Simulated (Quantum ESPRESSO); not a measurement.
Cost against accuracy: ecutwfc for a (111) slab of MoSi2 (cut from a parent of space group no. 139; 18 atoms in the cell)

Cell: a = 4.5850 Å, b = 8.5658 Å, c = 18.1707 Å, α = 90.00°, β = 90.00°, γ = 74.48°.

Method of the run: PBE, GBRV 1.5 ultrasoft (PBE) pseudopotentials (plane waves; Quantum ESPRESSO).

Base settings: ecutwfc = 40 Ry; ecutrho = 320 Ry; occupations = smearing; smearing = gauss; degauss = 0.0147 Ry; mixing_mode = local-TF; potentials = {Si: si_pbe_v1.uspp.F.UPF, Mo: mo_pbe_v1.uspp.F.UPF}; K_POINTS = automatic 4 4 1 0 0 0; tefield = true; dipfield = true.

Misses are taken against the tightest run, 40 Ry, which need not be fully converged itself. The energy is the free energy per atom.

The count of work is k-points × plane waves × bands × iterations; it is no time, and leaves out set-up, grids and terms that scale otherwise. Core times come from one kind of shared machine and are given to one figure; runs under 30 s give none.

The starting cell has typed, rounded lattice constants, without a prior relaxation at this level. The slab is cut from that crystal, and its faces are unrelaxed. Its lattice was rescaled in the plane by a random factor within 2.5 % of one. Spin polarisation is off. In the base run, forces exceed 1 eV/Å. Without a gap this mesh is coarse (it stands for a supercell whose shortest in-plane vector is 18 Å).

The runs (ecutwfc): 16 Ry (ecutrho: 320 Ry → 128 Ry) | 20 Ry (ecutrho: 320 Ry → 160 Ry) | 24 Ry (ecutrho: 320 Ry → 192 Ry) | 28 Ry (ecutrho: 320 Ry → 224 Ry) | 32 Ry (ecutrho: 320 Ry → 256 Ry) | 36 Ry (ecutrho: 320 Ry → 288 Ry) | 40 Ry.

Q: Which is the coarsest setting among those run that, with all tighter ones, holds the energy within 10 meV/atom of the reference, and what does it save?

A: 32 Ry (ecutrho: 320 Ry → 256 Ry), off by 3.3 meV/atom; its saving against the reference is no more than about a factor of 2 in the count of work.

Q: What does the step from 16 Ry (ecutrho: 320 Ry → 128 Ry) to 36 Ry (ecutrho: 320 Ry → 288 Ry) buy?

A: It takes the miss in the energy from 180 to 0.78 meV/atom, for 2.9 times the count of work and roughly 3 times the time.

```tsv
ecutwfc	energy less reference (meV/atom)	count of work / reference	core time / reference (rough)
16 Ry (ecutrho: 320 Ry → 128 Ry)	177.32	0.31	0.2
20 Ry (ecutrho: 320 Ry → 160 Ry)	90.51	0.41	0.4
24 Ry (ecutrho: 320 Ry → 192 Ry)	60.75	0.54	0.6
28 Ry (ecutrho: 320 Ry → 224 Ry)	19.34	0.61	0.6
32 Ry (ecutrho: 320 Ry → 256 Ry)	3.34	0.80	0.7
36 Ry (ecutrho: 320 Ry → 288 Ry)	0.78	0.89	0.7
40 Ry	0.00	1.0	1
```
